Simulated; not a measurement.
InP in the zinc blende type, held in plane at the (001) lattices named and relaxed along the normal at PBE; compressive side. Strains are taken against the cubic lattice with the volume of relaxed InP, whose computed cell is very slightly off cubic, so that "InP -2 %" comes out at -1.970 %. Left out are strains over 5 %, unequal in-plane strains and gaps under 0.1 eV.

Methods: PBE (plane waves to 420 eV, PAW); HSE06 (plane waves to 420 eV, PAW). Geometries and values that name no level are of the first. Spin–orbit coupling is left out; PBE gaps are too small against experiment. HSE06 ran on meshes of its own (5×5×3, 5×5×4); its edges and gaps are taken over the mesh and over extra points off it, mostly where PBE has its edges.

| in-plane lattice of | in-plane strain (%) | HSE06 gap (eV) |
|---|---|---|
| GaAs -1 % | -4.510 | 1.26 |
| AlAs | -3.850 | 1.26 |
| GaAs | -3.550 | 1.25 |
| Ge | -3.230 | 1.25 |
| InP -2 % | -1.970 | 1.24 |
| GaAs +2 % | -1.620 | 1.23 |

Task: Does y = a + b x describe these rows, with x the second column and y the third?

Result: Yes, within the rounding: the gap rises steadily, if only by 0.03 eV, as the compression grows. Values given to 0.01 eV can't tell a straight line from a gentle curve, so the fit shouldn't be carried beyond these strains.
